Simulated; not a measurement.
The reference is GaN in the zinc blende structure (space group F-43m, No. 216; a = 4.498 Å).

All numbers come from PBEsol/PAW, no spin-orbit coupling.

Base values:

- Gap between the host's bands = 1.70 eV
- Gap character = direct at Γ

The change: 0.455 holes added to each cell, a density of 2.0×10^22 cm⁻³, with a uniform compensating background at fixed cell and a 300 K Fermi–Dirac width.

Task: How does this affect the Fermi level from band edge, gap between the host's bands and gap character?

Result: The Fermi level relative to the doped band's edge (positive inside the band; to 0.05 eV) is +0.80 eV; the gap between the host's bands rises by 0.46 eV (1.70 eV → 2.16 eV); the gap character remains direct at Γ.

Carriers are added with a uniform compensating background; total energy and stress of such cells depend on the potential's zero and are not compared; many-body gap narrowing is missing at this level. Stability against distortions was not tested. This is not the structure that GaN has at room temperature and ambient pressure.
